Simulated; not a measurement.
BaSnO3 under load (space group Pm-3m), the program with PBEsol with spin-orbit coupling, rigid bands. Condition of this run: hydrostatic pressure 2 GPa (the target of the relaxation). Band gap 1.02 eV, N_c = 1.86e18 cm⁻³ and N_v = 3.14e20 cm⁻³ at 300 K, conductivity masses of 0.180 mₑ (electrons) and 1.90 mₑ (holes). Take k_BT = 0.02585 eV.

Find the intrinsic carrier density and the intrinsic Fermi level.

n_i = √(N_c N_v) exp(−E_g/2k_BT) = 2.42e19 × exp(−19.73) = 6.5e10 cm⁻³. The level lies (k_BT/2) ln(N_v/N_c) = 66 meV from mid-gap (positive towards the conduction band). Each 0.1 eV added to the gap lowers n_i by a factor of 6.9.

What thermal injection velocity √(2k_BT/πm) limits a ballistic channel?

1.27e7 cm/s for electrons and 3.90e6 cm/s for holes, a ratio of √(m_h/m_e) = 3.25, for dilute carriers.

What built-in voltage has an abrupt junction with N_A = 1e17 and N_D = 1e17 cm⁻³, all dopants ionised?

V_bi = E_g/e − (k_BT/e) ln(N_c N_v/(N_A N_D)) = 1.02 − 0.02585 × 10.98 = 0.74 V, for the computed gap.

Rigid bands with the computed gap, which PBEsol makes far too small for this oxide: the real n_i is lower by many orders of magnitude, and the real V_bi is higher. Masses take one relaxation time for all states.
